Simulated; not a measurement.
Calculation: PBE (plane waves to 420 eV, PAW).

Electrostatic potential energy of an electron, averaged over planes parallel to the surface, in eV from the highest filled level, for the (100) surface of silicon, 2 pairs of surface atoms bonded, P on one of 4 surface atoms (three bonds, no cap there), H on every dangling bond elsewhere (bottom of the slab: built like the top, H on every dangling bond, free):

(z (Å), V (eV)): (4.08, 4.97); (4.37, 4.97); (4.67, 4.97); (4.96, 4.97); (5.25, 4.97); (5.54, 4.97); (5.83, 4.97); (6.12, 4.97); (6.42, 4.97); (6.71, 4.96); (7.00, 4.93); (7.29, 4.87); (7.58, 4.71); (7.87, 4.33); (8.17, 3.18); (8.46, 2.66); (8.75, 2.69); (9.04, 0.79); (9.33, -2.56); (9.62, -4.97); (9.92, -5.36); (10.21, -4.54); (10.50, -4.66); (10.79, -5.66); (11.08, -5.56); (11.37, -4.09); (11.67, -3.01); (11.96, -4.09); (12.25, -5.23); (12.54, -4.88); (12.83, -3.46); (13.12, -3.28); (13.42, -4.71); (13.71, -5.46); (14.00, -4.56); (14.29, -3.07); (14.58, -3.59); (14.87, -5.13); (15.17, -5.39); (15.46, -4.09); (15.75, -2.92); (16.04, -4.09); (16.33, -5.40); (16.62, -5.13); (16.92, -3.60); (17.21, -3.06); (17.50, -4.53); (17.79, -5.44); (18.08, -4.72); (18.37, -3.35); (18.67, -3.46); (18.96, -4.80); (19.25, -5.14); (19.54, -4.05); (19.83, -3.07); (20.12, -4.15); (20.42, -5.58); (20.71, -5.63); (21.00, -4.59); (21.29, -4.48); (21.58, -5.40); (21.87, -5.03); (22.17, -2.58); (22.46, 0.89); (22.75, 2.96); (23.04, 3.21); (23.33, 3.78); (23.62, 4.68); (23.92, 4.98); (24.21, 5.10); (24.50, 5.15); (24.79, 5.17); (25.08, 5.18); (25.37, 5.19); (25.67, 5.19); (25.96, 5.19); (26.25, 5.19); (26.54, 5.19); (26.83, 5.19); (27.12, 5.19); (27.42, 5.19)

Set-up: 47 atoms, 15.2 Å thick at the start with caps and adatoms; mesh 4x4x1; 0.025 eV smearing; dipole correction on; 8 atoms held, the rest relaxed; symmetry of the start imposed; no spin, no spin-orbit, no U. It is one candidate, not shown to be the stable structure of the face.

The vacuum level lies 5.19 eV above the highest filled level over the top face and 4.97 eV above it under the bottom face.
